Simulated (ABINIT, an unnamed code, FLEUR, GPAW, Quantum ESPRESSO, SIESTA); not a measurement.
## One structure in several programs: KAlO3 (Pm-3m, 5 atoms in the cell)

Self-consistent single point without spin polarisation, at a second geometry (lattice scaled by 0.98). This cubic perovskite is a hypothetical compound: with K⁺ and Al³⁺, it is two electrons per formula unit short of filling the O 2p shell. The holes on oxygen make it a metal here and could carry magnetic moments, which were not tried. First geometry:

```
CELL_PARAMETERS angstrom
      3.88673     0.00000     0.00000
      0.00000     3.88673     0.00000
      0.00000     0.00000     3.88673
ATOMIC_POSITIONS crystal
  K  0.00000 0.00000 0.00000
  Al 0.50000 0.50000 0.50000
  O  0.50000 0.50000 0.00000
  O  0.00000 0.50000 0.50000
  O  0.50000 0.00000 0.50000
```

Shared settings, as the unnamed code writes them: kpoints.mp_grid.grid = 9 9 9; scf.occupations.method = fermi_dirac; scf.occupations.width = 0.1 eV. Potentials and cutoffs stand in the table.

```json
[
 {"code": "unnamed code", "model": "PBEsol, PAW files made with PBE", "ΔF from the first geometry (meV/atom)": "-17.0", "pressure (GPa)": "-0.75", "cutoff": "default"},
 {"code": "SIESTA", "model": "GGA PBEsol, numerical atomic orbitals TZP, PseudoDojo PBEsol standard norm-conserving potentials (rewritten from UPF to PSML)", "ΔF from the first geometry (meV/atom)": "-11.5", "pressure (GPa)": "1.43", "cutoff": "grid 350 Ry"},
 {"code": "FLEUR", "model": "PBEsol, all-electron FLAPW (FLEUR), scalar-relativistic valence", "ΔF from the first geometry (meV/atom)": "-15.0", "pressure (GPa)": "–", "cutoff": "Kmax 4.4 1/bohr"},
 {"code": "GPAW", "model": "PBEsol, GPAW PAW datasets PBEsol (made by gpaw-setup)", "ΔF from the first geometry (meV/atom)": "-13.3", "pressure (GPa)": "–", "cutoff": "950 eV"},
 {"code": "Quantum ESPRESSO", "model": "PBEsol, GBRV 1.5 ultrasoft (PBESOL) pseudopotentials", "ΔF from the first geometry (meV/atom)": "-15.3", "pressure (GPa)": "-0.64", "cutoff": "40 Ry"},
 {"code": "ABINIT", "model": "PBEsol, PAW (JTH v2.0 PBE PAW, files made for PBE)", "ΔF from the first geometry (meV/atom)": "-14.1", "pressure (GPa)": "0.18", "cutoff": "48 Ry"}
]
```

For Quantum ESPRESSO (by 0.5 GPa) the energy change implies a higher mean pressure, against the two pressures, than for the other programs: a sign of finite-basis (Pulay) stress.

A dash marks a value that a program does not give, or that is left out as unsure.

No clean gap comes from the unnamed code, SIESTA, GPAW, Quantum ESPRESSO and ABINIT: levels at the Fermi energy touch, overlap or are partly filled at this smearing.

The spread over the programs that give each value: ΔF from the first geometry within 5.5 meV/atom; pressure within 2.18 GPa.

SIESTA uses small atom-centred bases, whose incompleteness enters pressures, forces and empty levels differently from a plane-wave cutoff. FLEUR treats all electrons, but the usual bases taken here (sphere radii, linearisation, local orbitals, empty states) were not tested for convergence, so the values are no reference for the others. The unnamed code's pressure is given at a fixed set of plane waves, as the other plane-wave codes print theirs; with its correction for the finite basis it is -0.33 GPa (the shift of 0.43 GPa shows how far the cutoff is from converged). The pressure of GPAW is left out: its cutoff lies under the one at which its stress was checked. In the pressure, SIESTA (by 2.07) lies more than 1 GPa from the median of the plane-wave programs.

The starting cell comes from a database of computed structures (which also holds hypothetical and non-ambient phases and stackings), without a prior relaxation at this level. Its lattice was rescaled by a random factor within 2.5 % of one. For this run, on top of that: lattice scaled by 0.98.

Keys are those of the unnamed code.
